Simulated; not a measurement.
## Antifluorite Li2Se

These are LDA (PAW) values and carry that method's errors.

Numerical settings: plane-wave cutoff 520 eV, 10×10×10 k mesh, Fermi–Dirac smearing 0.01 eV, scalar-relativistic PAW data made under PBE.

Cell: relaxed at this level.

| Property | Result |
|---|---|
| volume per atom | 16.68 Å³/atom |
| bulk modulus | 38.5 GPa |
| lattice parameter a | 5.849 Å |
| band gap | 2.74 eV (indirect) |
| smallest direct gap on the k points sampled | 3.53 eV |
| pressure derivative B′ of the bulk modulus | 3.9 |

Measured, for comparison: equilibrium volume per atom 18.02 Å³/atom, lattice constant a 6.002 Å (temperature not stated, not corrected to a static lattice; as tabulated in Syrotyuk et al. (2015), arXiv:1510.06546). Computed (rounded) less measured: equilibrium volume per atom -7.4 %, lattice constant a -2.5 %.

Spin–orbit coupling is not included.

Computed values are for the static lattice.

It cost very roughly 28 core-seconds of CPU time.

The program is a first-principles code.
